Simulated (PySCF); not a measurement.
PySCF 2.14.0, R2SCAN/def2-svp, df: Ga(H)3(HOMe) (CO.[GaH3]), 10 atoms. The geometry is a generated start, not checked to be a minimum at this level.

```
Property                                      Result
-------------------------------  -------------------
task                             energy and gradient
method                                        r2scan
basis                                       def2-svp
two-electron scheme                  density fitting
mol.max_memory                               7000 MB
mf.init_guess                        minao (default)
mf.DIIS                              CDIIS (default)
mf.diis_space                            8 (default)
mf.conv_tol                          1e-09 (default)
basis functions (reference run)                   95
grid points (reference run)                   771376
```

```xyz
10

Ga     1.6273     0.4196     0.4032
H      2.0377    -1.0670     0.3148
H      2.1037     1.4186    -0.6836
H      1.2865     0.9877     1.8080
C     -1.3549    -0.5987    -0.1725
O     -0.2688     0.2774    -0.4609
H     -2.0798    -0.1222     0.4915
H     -0.9239    -1.4664     0.3236
H     -1.8456    -0.9147    -1.1006
H     -0.5821     1.0656    -0.9235
```
Charge 0, spin multiplicity 1.

The reference run has mf.grids.level = 8; it is not itself proven converged. Each setting ran once; only counts and results are compared.

Measured:

| setting | grid points | energy against the reference | difference in forces (largest component) |
|---|---|---|---|
| the reference | 771376 | — | — |
| mf.grids.level = 6 | 435112 | −0.0056 meV/atom | 4.0 meV/Å |
| mf.grids.level = 5 | 296016 | +0.0045 meV/atom | 0.63 meV/Å |
| mf.grids.level = 4 | 197208 | +0.10 meV/atom | 11 meV/Å |
| mf.grids.level = 3 (default) | 117760 | +0.19 meV/atom | 5.7 meV/Å |
| mf.grids.level = 1 | 35080 | −0.35 meV/atom | 78 meV/Å |
| mf.grids.level = 0 | 8936 | +240 meV/atom | 710 meV/Å |

Task: How far does the result lie from the reference with mf.grids.level = 2?

Result: grid points: 73312; energy against the reference: −1.3 meV/atom; difference in forces (largest component): 55 meV/Å. Total energies are compared; such shifts often cancel in part in energy differences. The gradients leave out the derivatives of the grid weights.
